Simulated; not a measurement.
Start of a relaxation of CdAs2Ge (chalcopyrite start, 16-atom cell) (held in this type by symmetry, stable or not):

```
CELL_PARAMETERS angstrom
      6.05000     0.00000     0.00000
      0.00000     6.05000     0.00000
      0.00000     0.00000    11.47000
ATOMIC_POSITIONS crystal
  Cd 0.00000 0.00000 0.00000
  Cd 0.50000 0.50000 0.50000
  Cd 0.00000 0.50000 0.25000
  Cd 0.50000 0.00000 0.75000
  Ge 0.00000 0.00000 0.50000
  Ge 0.50000 0.50000 0.00000
  Ge 0.50000 0.00000 0.25000
  Ge 0.00000 0.50000 0.75000
  As 0.26000 0.25000 0.62500
  As 0.76000 0.75000 0.12500
  As 0.75000 0.24000 0.87500
  As 0.25000 0.74000 0.37500
  As 0.24000 0.25000 0.12500
  As 0.74000 0.75000 0.62500
  As 0.75000 0.26000 0.37500
  As 0.25000 0.76000 0.87500
```

These are PBE (plane waves to 420 eV, PAW) values and carry that method's errors. Spin–orbit coupling is left out. Its k-point mesh 4×4×2, Fermi–Dirac width 0.01 eV.

Held fixed: nothing of the cell; free forces relaxed under 0.03 eV/Å.

**Question.** What does it relax into, and how much energy is released?

**Answer.** The energy falls by 1.708 eV, and the end has space group I-42d, which the start had and the run cannot lower.

```
CELL_PARAMETERS angstrom
      6.05285     0.00000     0.00000
      0.00000     6.05285     0.00000
      0.00000     0.00000    11.47898
ATOMIC_POSITIONS crystal
  Cd 0.00000 0.00000 0.00000
  Cd 0.50000 0.50000 0.50000
  Cd 0.00000 0.50000 0.25000
  Cd 0.50000 0.00000 0.75000
  Ge 0.00000 0.00000 0.50000
  Ge 0.50000 0.50000 0.00000
  Ge 0.50000 0.00000 0.25000
  Ge 0.00000 0.50000 0.75000
  As 0.22311 0.25000 0.62500
  As 0.72311 0.75000 0.12500
  As 0.75000 0.27689 0.87500
  As 0.25000 0.77689 0.37500
  As 0.27689 0.25000 0.12500
  As 0.77689 0.75000 0.62500
  As 0.75000 0.22311 0.37500
  As 0.25000 0.72311 0.87500
```
